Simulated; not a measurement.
Start from KNbO₃ (space group P4mm, No. 99; a = 3.975 Å, c = 4.108 Å).

The values are results of r2SCAN (PAW, without spin-orbit coupling), not measurements.

Before the change:

The band gap is 2.00 eV. The gap character is indirect, A → Γ.

Now apply this change: every lattice vector is stretched by 1.63 %, atoms relaxed at fixed cell.

**Question.** What does the calculation give for the band gap after the change?

**Answer.** The band gap decreases by 0.10 eV (2.00 eV → 1.90 eV).

**Question.** Predict the new gap character.

**Answer.** The gap character remains indirect, A → Γ.

**Question.** Estimate the effect on the largest internal atomic displacement.

**Answer.** The largest internal atomic displacement is 0.033 Å.

The cells carry an imposed strain or load. Whether these cells are dynamically stable was not tested. This is not the structure that KNbO3 has at room temperature and ambient pressure.
